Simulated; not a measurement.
We consider CsSnBr3 (model structure, started from the cubic perovskite type, Pm-3m, No. 221, 5 atoms in the cell), described by r²SCAN (PAW).

Run with plane-wave cutoff 560 eV, 10×10×10 k mesh, Fermi–Dirac smearing 0.05 eV, scalar-relativistic PAW data made under PBE.

Cell (relaxed at this level):

```cif
data_Br3CsSn
_chemical_formula_sum 'Cs1 Sn1 Br3'
_space_group_name_H-M_alt 'P 1'
_space_group_IT_number 1
_cell_length_a 5.82664
_cell_length_b 5.82664
_cell_length_c 5.82664
_cell_angle_alpha 90.000
_cell_angle_beta 90.000
_cell_angle_gamma 90.000
loop_
_space_group_symop_operation_xyz
  'x, y, z'
loop_
_atom_site_label
_atom_site_type_symbol
_atom_site_fract_x
_atom_site_fract_y
_atom_site_fract_z
_atom_site_occupancy
Cs1 Cs 0.00000 0.00000 0.00000 1
Sn1 Sn 0.50000 0.50000 0.50000 1
Br1 Br 0.00000 0.50000 0.50000 1
Br2 Br 0.50000 0.50000 0.00000 1
Br3 Br 0.50000 0.00000 0.50000 1
```

Problem. Give the computed band gap, direct gap at Γ and bulk modulus.

Solution. 
band gap: 0.64 eV (on the SCF k mesh)
direct gap at Γ: 5.78 eV
bulk modulus: 21.9 GPa

Note: the bulk modulus is −V dP/dV from two relaxed cells at ±2 % in volume; the relaxation could raise the start's symmetry but not lower it, so the cell can be a saddle point.

Spin–orbit coupling is not included.

The computed numbers hold no vibrational or temperature effects.

A model structure was made by putting elements into a prototype or built by hand; it is no filed structure, need not be a known phase, and can be a saddle point held by its symmetry.
